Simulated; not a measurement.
Band-edge transport in semiconductors and insulators: WS2 (R3m) under several functionals (unnamed code with spin-orbit coupling). The PBE cell:

```cif
data_S6W3
_chemical_formula_sum 'W3 S6'
_space_group_name_H-M_alt 'R3m :H'
_space_group_IT_number 160
_space_group_name_Hall 'R 3 -2"'
_cell_length_a 3.15745
_cell_length_b 3.15745
_cell_length_c 18.12372
_cell_angle_alpha 90.000
_cell_angle_beta 90.000
_cell_angle_gamma 120.000
loop_
_atom_site_label
_atom_site_type_symbol
_atom_site_symmetry_multiplicity
_atom_site_Wyckoff_symbol
_atom_site_fract_x
_atom_site_fract_y
_atom_site_fract_z
_atom_site_occupancy
W1 W 3 a 0.00000 0.00000 0.99934 1
S1 S 3 a 0.00000 0.00000 0.57921 1
S2 S 3 a 0.00000 0.00000 0.75275 1
```
(The calculation used a cell of 3 atoms; values per cell refer to that cell.)

```csv
Functional,cell relaxed with,volume (Å³/atom),band gap,electron conductivity mass,hole conductivity mass,"Seebeck coefficient, n-type 1e19 cm⁻³"
PBE,PBE+d3bj,17.39,0.78 eV,0.53 mₑ,0.64 mₑ,-307 μV/K
PBEsol,PBEsol+d3bj,16.41,0.55 eV,0.47 mₑ,0.55 mₑ,-292 μV/K
r2SCAN,r2SCAN+d4,18.23,…,…,…,…
```

### Question
Given the cheaper levels, estimate the r2SCAN row.

### Answer

- r2SCAN, band gap: 1.07 eV
- r2SCAN, electron conductivity mass: 0.58 mₑ
- r2SCAN, hole conductivity mass: 0.68 mₑ
- r2SCAN, Seebeck coefficient, n-type 1e19 cm⁻³: -325 μV/K

For the band gap, PBE gives 0.78 eV and r2SCAN 1.07 eV: PBE lies 28 % below.

The PBE and r2SCAN rows stand on cells whose volumes differ by 4.6 %, so the difference holds the effect of the cell as well as that of the functional.

Masses are for dilute carriers at 300 K, harmonic means over directions unless an axis is named. Seebeck coefficients are for the stated density at 300 K, with one relaxation time for all states and whether or not that doping can be reached.

WS2 (R3m) is not the form stable at room temperature and pressure; it is a metastable, high-pressure, high- or low-temperature or hypothetical form.
